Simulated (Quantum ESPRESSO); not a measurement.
A relaxation of the atoms of rock-salt NaBr (2 atoms in the cell) with Quantum ESPRESSO, at a fixed cell. One atom starts off its site, which lowers the symmetry from Fm-3m to I4mm.

Method of the run: PBE, PseudoDojo standard norm-conserving (PBE) pseudopotentials (plane waves; Quantum ESPRESSO).

Input as run:

```fortran
&control
   calculation = 'relax',
   prefix = 'scf',
   outdir = './work',
   pseudo_dir = './',
   forc_conv_thr = 7.8e-04,
/
&system
   ibrav = 0,
   nat = 2,
   ntyp = 2,
   ecutwfc = 90,
   occupations = 'smearing',
   smearing = 'fermi-dirac',
   degauss = 0.00147,
/
&electrons
   conv_thr = 1.0e-11,
   mixing_beta = 0.7,
/
&ions
/
ATOMIC_SPECIES
Na    22.9898  Na.upf
Br    79.9040  Br.upf
CELL_PARAMETERS bohr
   0.0000000000     5.6126283196     5.6126283196
   5.6126283196     0.0000000000     5.6126283196
   5.6126283196     5.6126283196     0.0000000000
ATOMIC_POSITIONS crystal
Na    0.0252520000    0.0252520000   -0.0252520000
Br    0.5000000000    0.5000000000    0.5000000000
K_POINTS automatic
7 7 7  0 0 0
```

Output (repeated stretches shortened):

```
     Self-consistent Calculation

     iteration #  1     ecut=    90.00 Ry     beta= 0.70

     Threshold (ethr) on eigenvalues was too large:
     Diagonalizing with lowered threshold

     total energy              =    -123.11727550 Ry
     estimated scf accuracy    <       0.03214307 Ry

     iteration #  2     ecut=    90.00 Ry     beta= 0.70

     total energy              =    -123.12495278 Ry
     estimated scf accuracy    <       0.00406041 Ry

     iteration #  3     ecut=    90.00 Ry     beta= 0.70

     total energy              =    -123.12575941 Ry
     estimated scf accuracy    <       0.00014742 Ry

   [... 4 blocks of this kind left out ...]

     iteration #  8     ecut=    90.00 Ry     beta= 0.70

     total energy              =    -123.12577968 Ry
     estimated scf accuracy    <          6.6E-11 Ry

     iteration #  9     ecut=    90.00 Ry     beta= 0.70
     End of self-consistent calculation

     the Fermi energy is     2.9611 ev

!    total energy              =    -123.12577968 Ry
     estimated scf accuracy    <          2.9E-12 Ry
     smearing contrib. (-TS)   =       0.00000000 Ry
     internal energy E=F+TS    =    -123.12577968 Ry

     convergence has been achieved in   9 iterations

     Forces acting on atoms (cartesian axes, Ry/au):

     atom    1 type  1   force =     0.00000000    0.00000000   -0.00826530
     atom    2 type  2   force =     0.00000000    0.00000000    0.00826530

     Total force =     0.011689     Total SCF correction =     0.000000

     BFGS Geometry Optimization
     Energy error            =      1.4E-04 Ry
     Gradient error          =      8.3E-03 Ry/Bohr

     number of scf cycles    =   1
     number of bfgs steps    =   0

   [... lines left out ...]
     the Fermi energy is     2.9563 ev
!    total energy              =    -123.12685973 Ry
     Total force =     0.000032     Total SCF correction =     0.000000
     bfgs converged in   8 scf cycles and   7 bfgs steps
   [... lines left out ...]
     (criteria: energy <  1.0E-04 Ry, force <  7.8E-04 Ry/Bohr)

     End of BFGS Geometry Optimization

     Final energy             =    -123.1268597299 Ry

     File ./work/scf.bfgs deleted, as requested
Begin final coordinates

ATOMIC_POSITIONS (crystal)
Na               0.0127700360        0.0127700360       -0.0127700360
Br               0.5124819640        0.5124819640        0.4875180360
End final coordinates

   JOB DONE.
```

The run converged.  The full log also holds: “WARNING: bfgs curvature condition failed, Theta= 0.854”.

Summary of the result:
- Free energy E − TS = -1675.2263 eV
- Top of the valence band (on the code's own zero) = 1.53 eV
- Gap on the k-point mesh = 4.21 eV
- Relaxation steps = 7

The starting cell has typed, rounded lattice constants, without a prior relaxation at this level. Its lattice was rescaled by up to half a per cent. For this run, on top of that: one atom moved by 0.15 angstrom. The relaxation brings the two atoms back almost exactly to their rock-salt positions relative to each other.

Cost on one core of a shared machine: roughly 2 min.
